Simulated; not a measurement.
## ZrC, response to strain

The reference is ZrC in the rock salt structure (space group Fm-3m, No. 225; relaxed with 0.1 eV smearing).

```
CELL_PARAMETERS angstrom
      0.00000     2.35441     2.35441
      2.35441     0.00000     2.35441
      2.35441     2.35441     0.00000
ATOMIC_POSITIONS crystal
  Zr 0.00000 0.00000 0.00000
  C  0.50000 0.50000 0.50000
```

Cartesian axes are those of the cell as printed.

Strains are applied to the cell and any free atomic positions relax; under biaxial strain the out-of-plane vector relaxes too.

The values are results of DFT with PBE, PAW potentials and a 420 eV plane-wave cutoff, no SOC, not measurements.

Notes on the quantities. pressure: mean of the normal stresses, compression positive; energy relative to the base: free energy F.

```csv
change,pressure,energy relative to the base,out-of-plane strain
base,0.0 GPa,0 meV/atom,–
"biaxial strain −2.50 %, plane normal [001], relaxed out of plane",10.0 GPa,+29 meV/atom,+1.18 %
"biaxial strain −2.00 %, plane normal [001], relaxed out of plane",7.8 GPa,+18 meV/atom,+0.93 %
"biaxial strain −1.00 %, plane normal [001], relaxed out of plane",3.7 GPa,+4.4 meV/atom,+0.46 %
"biaxial strain −0.50 %, plane normal [001], relaxed out of plane",1.8 GPa,+1.1 meV/atom,+0.23 %
"biaxial strain +0.50 %, plane normal [001], relaxed out of plane",-1.7 GPa,+1.0 meV/atom,-0.22 %
"biaxial strain +1.50 %, plane normal [001], relaxed out of plane",-4.7 GPa,+9.0 meV/atom,-0.66 %
"biaxial strain +2.00 %, plane normal [001], relaxed out of plane",-6.1 GPa,+16 meV/atom,-0.87 %
"biaxial strain +2.50 %, plane normal [001], relaxed out of plane",-7.4 GPa,+24 meV/atom,-1.08 %
"biaxial strain +3.00 %, plane normal [001], relaxed out of plane",-8.7 GPa,+34 meV/atom,-1.28 %
```

Whether these cells are dynamically stable was not tested. All final runs are without spin polarisation.
